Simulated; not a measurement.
**corundum: the defect Cu_Al**

Computed with PBE, PAW (plane waves to 420 eV). The supercell holds 120 host sites (2×2×1 repeats of the unit cell), with a 2×2×2 Γ-centred k-point sampling for the final energies. Site at the start: the Al site. Charged cells carry a point-charge image correction with potential alignment at far atoms. Dielectric constants: PBE linear response of the host. Host gap at this level: 5.85 eV. Finite-size and sampling errors can reach tenths of an eV here. Levels are measured in PBE's own, too narrow, gap. Spin–orbit coupling is left out, and no Hubbard U is applied to the open shells. Each state is the lowest found from its start.

Formation energies E_f are given with the Fermi level at the valence-band maximum. Chemical conditions: Al-rich (Δμ(Al) = 0.00 eV, Δμ(Cu) = -0.48 eV, bounded by CuAl2 (I4/mcm); only phases computed here count, gases as isolated molecules at 0 K); O-rich (Δμ(Al) = -7.45 eV, Δμ(Cu) = -1.14 eV, bounded by CuO (C2/c); only phases computed here count, gases as isolated molecules at 0 K). Reference phases: Al: fcc Al, Cu: fcc Cu.

| charge | moment (μB) | point group | largest move off a lattice site (Å) | image correction with alignment (eV) | E_f, Al-rich (eV) | E_f, O-rich (eV) | above the lowest spin state (eV) |
|---|---|---|---|---|---|---|---|
| +1 | 1.0 | – | 0.08 | 0.23 | 7.21 | 0.42 | 0.00 |
| +1 | 1.0 | – | 0.08 | 0.23 | 7.21 | 0.42 | 0.00 |
| 0 | 2.0 | C3 | 0.09 | 0.00 | 7.49 | 0.70 | 0.00 |
| 0† | not spin-polarised | – | 0.10 | 0.00 | 8.01 | 1.22 | 0.52 |
| −1 | 1.0 | C1 | 0.17 | 0.11 | 9.52 | 2.73 | 0.00 |
| −2 | not spin-polarised | C3 | 0.59 | 0.59 | 13.11 | 6.32 | 0.00 |

† A higher spin state that isn't settled.

Point groups are those of the whole cell at tolerances of 0.03 and 0.1 Å ("near" where only the looser one holds); none is given for unsettled states.

Starting moments that weren't kept: charge +1 began with 3 μB and ended with 1.0.

Transition levels above the valence-band maximum: ε(+1/0) = 0.28 eV; ε(0/−1) = 2.03 eV; ε(−1/−2) = 3.59 eV. On the lower envelope of the bound states, inside the gap: (+1/0) at 0.28 eV; (0/−1) at 2.03 eV; (−1/−2) at 3.59 eV.

Flagged in the runs: a host whose relaxation on this sampling wasn't shown to rest, a strain field that reaches the edge of the cell.

All states together cost about 4 core-hours (a rough figure).
